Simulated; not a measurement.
## Antifluorite Rb₂S

The numbers are results of r²SCAN0 (plane waves, PAW), not measurements.

Run with plane-wave cutoff 520 eV, 6×6×6 k mesh, Fermi–Dirac smearing 0.01 eV, scalar-relativistic PAW data made under PBE.

Cell: relaxed with PBEsol: a = b = c = 7.674 Å, α = β = γ = 90.00°.

```yaml
band_gap: 3.84 eV (on the SCF k mesh)
smallest_direct_gap_on_the_k_points_sampled: 4.27 eV
```

Note: cell and atoms aren't relaxed at this level (pressure 0.6 GPa).

Spin–orbit coupling is not included.

Static lattice: no zero-point or thermal effects.

The program is an electronic-structure code.
